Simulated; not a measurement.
Start from CuAu (space group P4/mmm, No. 123; a = 2.869 Å, c = 3.645 Å; relaxed with 0.1 eV smearing). Axes: x, y, z lie along a, b, c of the conventional cell.

Level of theory: PBE (plane waves to 420 eV, PAW, spin-orbit coupling left out).

For the base:

```
Item                             Value
-----------------------------  -------
Shortest interatomic distance  2.727 Å
Pressure                       0.0 GPa
```

Modification: tensor shear ε_xz = +1.43 % (engineering shear γ = 0.0286); the atoms relax in the strained cell.

Q: Predict the new energy relative to the base.

A: The energy increases by 2.2 meV/atom.

Q: What happens to the shortest interatomic distance?

A: The shortest interatomic distance drops by 0.027 Å, from 2.727 Å to 2.700 Å.

Q: What happens to the pressure?

A: The pressure (mean of the normal stresses, compression positive) stays essentially unchanged (0.0 GPa against 0.1 GPa).

Whether these cells are dynamically stable was not tested. The final runs are not spin-polarised.

The program is a quantum-chemistry and plane-wave code.
